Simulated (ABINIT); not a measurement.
**A self-consistent single point of K3I2Br (P-3m1, 6 atoms in the cell) with ABINIT**

Computed with PBEsol, norm-conserving pseudopotentials (PseudoDojo nc-sr-04 PBEsol standard) (plane waves; ABINIT).

This input was run:

```
# K3I2Br, PseudoDojo nc-sr-04 PBEsol standard
pp_dirpath "./"
pseudos "K.upf, I.upf, Br.upf"
acell 9.2575227622 9.2575227622 22.7576882599
rprim
         1.0000000000   -0.0000000036    0.0000000000
        -0.4999999969    0.8660254056    0.0000000000
         0.0000000000    0.0000000000    1.0000000000
natom 6
ntypat 3
znucl 19 53 35
typat 1 1 1 2 2 3
xcart
         0.0000000000    0.0000000000    6.0214250000
         0.0000000101    2.8283639566    1.8224444905
         2.4494350426    1.4141819696   10.2204055095
         0.0000000101    2.8283639566    8.1148336155
         2.4494350426    1.4141819696    3.9280163845
         0.0000000000    0.0000000000    0.0000000000
      Angstrom
ecut 1007 eV
occopt 1
nband 26
kptopt 1
ngkpt 5 5 2
nshiftk 1
shiftk 0 0 0
nstep 60
tolvrs 1.0e-10
diemac 6
prtwf 0
prtden 0
enunit 2
```

The program printed (abridged):

```
 Symmetries : space group P-3 m 1 (#164); Bravais hP (primitive hexag.)

 -outvars: echo values of preprocessed input variables --------
            acell      9.2575227622E+00  9.2575227622E+00  2.2757688260E+01 Bohr
           diemac      6.00000000E+00
             ecut      3.70065707E+01 Hartree
           enunit           2
              ixc     -116133
         kptrlatt        5    0    0      0    5    0      0    0    2
          kptrlen      4.55153765E+01
            natom           6
            nband          26
            ngfft          54      54     128
             nkpt          10
            nstep          60
             nsym          12
           ntypat           3
            rprim      1.0000000000E+00 -3.6000000000E-09  0.0000000000E+00
                      -4.9999999690E-01  8.6602540560E-01  0.0000000000E+00
                       0.0000000000E+00  0.0000000000E+00  1.0000000000E+00
          spgroup         164
           tolvrs      1.00000000E-10
            typat      1  1  1  2  2  3
             xred      0.0000000000E+00  0.0000000000E+00  5.0000000000E-01
                       3.3333333333E-01  6.6666666667E-01  1.5132999848E-01
                       6.6666666667E-01  3.3333333333E-01  8.4867000152E-01
                       3.3333333333E-01  6.6666666667E-01  6.7383000076E-01
                       6.6666666667E-01  3.3333333333E-01  3.2616999924E-01
                       0.0000000000E+00  0.0000000000E+00  0.0000000000E+00
            znucl       19.00000   53.00000   35.00000

== DATASET  1 ==================================================================

 Real(R)+Recip(G) space primitive vectors, cartesian coordinates (Bohr,Bohr^-1):
 R(1)=  9.2575228 -0.0000000  0.0000000  G(1)=  0.1080203  0.0623655  0.0000000
 R(2)= -4.6287614  8.0172499  0.0000000  G(2)=  0.0000000  0.1247311  0.0000000
 R(3)=  0.0000000  0.0000000 22.7576883  G(3)=  0.0000000  0.0000000  0.0439412
 Unit cell volume ucvol=  1.6890727E+03 bohr^3
 Angles (23,13,12)=  9.00000000E+01  9.00000000E+01  1.20000000E+02 degrees

 getcut: wavevector=  0.0000  0.0000  0.0000  ngfft=  54  54 128
         ecut(hartree)=     37.007   => boxcut(ratio)=   2.05389

12 -116133 2 -1 2250                          pspcod,pspxc,lmax,lloc,mmax
     nproj     2     2     2     0

12 -116133 3 -1 1182                          pspcod,pspxc,lmax,lloc,mmax
     nproj     2     2     2     2

12 -116133 2 -1 1098                          pspcod,pspxc,lmax,lloc,mmax
     nproj     2     2     2     0

   3.43591651E+03                                ecore*ucvol(ha*bohr**3)

_setup2: Arith. and geom. avg. npw (full set) are   18159.340   18159.338

--- !BeginCycle
solver: {iscf: 7, nstep: 60, nline: 4, wfoptalg: 0, }
tolerances: {tolvrs: 1.00E-10, }
...

     iter   Etot(hartree)      deltaE(h)  residm     vres2
 ETOT  1  -131.89683547614    -1.319E+02 2.370E-02 2.106E+02
 ETOT  2  -131.95111055460    -5.428E-02 4.173E-03 1.918E+01
 ETOT  3  -131.95298842096    -1.878E-03 1.750E-03 1.979E+00
 ETOT  4  -131.95303304568    -4.462E-05 1.041E-03 2.160E-01
 ETOT  5  -131.95303706094    -4.015E-06 2.241E-04 2.098E-02
 ETOT  6  -131.95303747762    -4.167E-07 1.228E-04 4.504E-03
   [... 2 lines left out ...]
 ETOT  9  -131.95303759636    -6.442E-10 7.416E-05 9.255E-07
 ETOT 10  -131.95303759637    -1.205E-11 4.926E-05 3.839E-08
 ETOT 11  -131.95303759637     2.586E-12 4.415E-05 2.081E-09
 ETOT 12  -131.95303759637    -3.126E-12 4.039E-05 1.300E-10
 ETOT 13  -131.95303759637     4.803E-12 3.663E-05 9.026E-12

 At SCF step   13       vres2   =  9.03E-12 < tolvrs=  1.00E-10 =>converged.

 Cartesian components of stress tensor (hartree/bohr^3)
  sigma(1 1)=  1.51419208E-05  sigma(3 2)=  0.00000000E+00
  sigma(2 2)=  1.51419207E-05  sigma(3 1)=  0.00000000E+00
  sigma(3 3)=  1.50710588E-05  sigma(2 1)=  2.49116242E-14

 ----iterations are completed or convergence reached----

 reduced coordinates (array xred) for    6 atoms
       0.000000000000      0.000000000000      0.500000000000
       0.333333333333      0.666666666667      0.151329998475
       0.666666666667      0.333333333333      0.848670001525
       0.333333333333      0.666666666667      0.673830000760
       0.666666666667      0.333333333333      0.326169999240
       0.000000000000      0.000000000000      0.000000000000
 cartesian forces (eV/Angstrom) at end:
    1      0.00000000000000     0.00000000000000    -0.00000000000000
    2      0.00000000000000     0.00000000000000     0.01695018073619
    3      0.00000000000000    -0.00000000000000    -0.01695018073619
    4      0.00000000000000     0.00000000000000     0.01315353720005
    5     -0.00000000000000     0.00000000000000    -0.01315353720005
    6      0.00000000000000     0.00000000000000    -0.00000000000000
 frms,max,avg= 7.1517222E-03 1.6950181E-02   0.000E+00  0.000E+00  0.000E+00 e/A
 length scales=  9.257522762200  9.257522762200 22.757688259900 bohr
              =  4.898870053759  4.898870053759 12.042849947335 angstroms
 Fermi (or HOMO) energy (hartree) =   0.00725   Average Vxc (hartree)=  -0.27360
 Eigenvalues (hartree) for nkpt=  10  k points:
 kpt#   1, nband= 26, wtk=  0.02000, kpt=  0.0000  0.0000  0.0000 (reduced coord)
  -1.03524   -1.03513   -1.03253   -0.46908   -0.43418   -0.43071   -0.43071   -0.43053
  -0.43053   -0.42950   -0.42931   -0.42829   -0.42829   -0.37744   -0.37198   -0.04362
  -0.03417   -0.02657   -0.02657    0.00005    0.00073    0.00073    0.00725    0.00725
   0.14319    0.20083
 prteigrs : prtvol=0 or 1, do not print more k-points.

 Fermi (or HOMO) energy (eV) =   0.19723   Average Vxc (eV)=  -7.44498
 Eigenvalues (   eV  ) for nkpt=  10  k points:
 kpt#   1, nband= 26, wtk=  0.02000, kpt=  0.0000  0.0000  0.0000 (reduced coord)
 -28.17042  -28.16734  -28.09669  -12.76430  -11.81459  -11.72023  -11.72023  -11.71527
 -11.71527  -11.68736  -11.68218  -11.65441  -11.65441  -10.27069  -10.12220   -1.18699
  -0.92976   -0.72305   -0.72305    0.00135    0.01996    0.01996    0.19723    0.19723
   3.89644    5.46492
 prteigrs : prtvol=0 or 1, do not print more k-points.

--- !EnergyTerms
comment             : Components of total free energy in Hartree
kinetic             :  4.15405110468984E+01
hartree             :  2.93065044419414E+01
xc                  : -3.21200535685671E+01
Ewald energy        : -8.35681698803338E+01
psp_core            :  2.03420281011549E+00
local_psp           : -1.08106890345278E+02
non_local_psp       :  1.89608578988582E+01
total_energy        : -1.31953037596366E+02
total_energy_eV     : -3.59062475752772E+03
band_energy         : -1.67569939698488E+01
...

-Cartesian components of stress tensor (GPa)         [Pressure= -4.4480E-01 GPa]
- sigma(1 1)=  4.45490615E-01  sigma(3 2)=  0.00000000E+00
- sigma(2 2)=  4.45490614E-01  sigma(3 1)=  0.00000000E+00
- sigma(3 3)=  4.43405784E-01  sigma(2 1)=  7.32925164E-10

 Calculation completed.
```

The run converged in 13 iterations.

The starting cell comes from a database of computed structures (which also holds hypothetical and non-ambient phases and stackings), without a prior relaxation at this level.

Cost on one core of a shared machine: roughly 3 min.
